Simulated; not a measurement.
Input for (MgS)4/(CdS)5 zinc blende (111) superlattice on Ge (MgS and CdS held in this type, which need not be the stable form):

Input:
```yaml
crystal:
  lattice:
    - [4.074964828, -0.000000029, 0.0]
    - [-2.037482389, 3.529023075, 0.0]
    - [0.0, 0.0, 30.545097677]
  atoms:
    - { symbol: Mg, position: [0.0, 0.0, -0.001192693] }
    - { symbol: S, position: [0.0, 0.0, 0.07959239] }
    - { symbol: Mg, position: [0.333333333, 0.666666667, 0.105708173] }
    - { symbol: S, position: [0.333333333, 0.666666667, 0.186436996] }
    - { symbol: Mg, position: [0.666666667, 0.333333333, 0.212561435] }
    - { symbol: S, position: [0.666666667, 0.333333333, 0.293294297] }
    - { symbol: Mg, position: [0.0, 0.0, 0.319238795] }
    - { symbol: S, position: [0.0, 0.0, 0.399843386] }
    - { symbol: Cd, position: [0.333333333, 0.666666667, 0.430889049] }
    - { symbol: S, position: [0.333333333, 0.666666667, 0.514498814] }
    - { symbol: Cd, position: [0.666666667, 0.333333333, 0.545426355] }
    - { symbol: S, position: [0.666666667, 0.333333333, 0.629113978] }
    - { symbol: Cd, position: [0.0, 0.0, 0.660073034] }
    - { symbol: S, position: [0.0, 0.0, 0.743763637] }
    - { symbol: Cd, position: [0.333333333, 0.666666667, 0.774712272] }
    - { symbol: S, position: [0.333333333, 0.666666667, 0.858392283] }
    - { symbol: Cd, position: [0.666666667, 0.333333333, 0.889510623] }
    - { symbol: S, position: [0.666666667, 0.333333333, 0.973323576] }
basis:
  ecutwfc: 500
  ecutrho_ratio: 4
  xc_grid: 4
kpoints:
  mp_grid: { grid: [9, 9, 1] }
hamiltonian:
  xc: r2scan
  dispersion: none
  pseudopotentials: { kind: paw }
scf:
  n_extra_bands: 16
  occupations: { method: fermi_dirac, width: 0.01 }
  convergence: { dr2_threshold: 0.000000001 }
output:
  eigenstates:
    kpoints:
      - [0, 0, 0]
      - [0, 0, 0.5]
      - [0.333333333333, 0.333333333333, 0]
      - [0.5, 0, 0]
    e_range: [-4, 6]
    localisation: true
  eigenvalues: true
```

Level of theory: r2SCAN (plane waves to 500 eV, PAW). Scalar-relativistic, without spin–orbit coupling. Its k-point mesh 9×9×1, Fermi–Dirac width 0.01 eV.

Q: What does the end of the output print (band table and long remarks left out, numbers rounded to eight decimals)?

A: 
```
SCF converged after 9 iterations
Free energy (F): -57219.986967 eV
Harris-Foulkes:  -57219.986967 eV  (|F-HF|=1.09e-10)
Internal energy: -57219.986967 eV  (E = F + TS)
E sigma→0 (E₀):  -57219.986967 eV
Fermi energy:    6.117478 eV
--- Per-component energies (eV) ---
  E_band       = -4316.728672
  E_kinetic    = 3790.328684
  E_local      = -39753.328546  (includes V_loc(G=0)·N_el)
  E_nonlocal   = 810.365658
  E_hartree    = 17983.889380
  E_xc         = -1778.286563
  E_vxc        = -2240.767460  (∫ρ·V_xc dr)
  E_paw        = -27203.237893  (= ΣΔE_a)
  E_vpaw       = -3028.221597  (= ΣTr[D̂ρ^β])
  E_aug_tail   = 0.000033  (compensation charges beyond the density's cutoff)
  E_vtau       = 137.114468  (kinetic-family band-sum trace: ∫τ·v_τ [+ j·A + Jᵃ·Aᵃ] dr)
  E_ewald      = -11065.801133
  E_core_change = -3.916587  (= ΣΔE_core)
  E_smearing   = 0.000000  (= −TS)
  E_closure    = 0.000000  (closes the sum)
  Σ components = -57219.986967   (vs F -57219.986967, Δ=0.00e0)
```

Cost: very roughly 3 core-minutes.
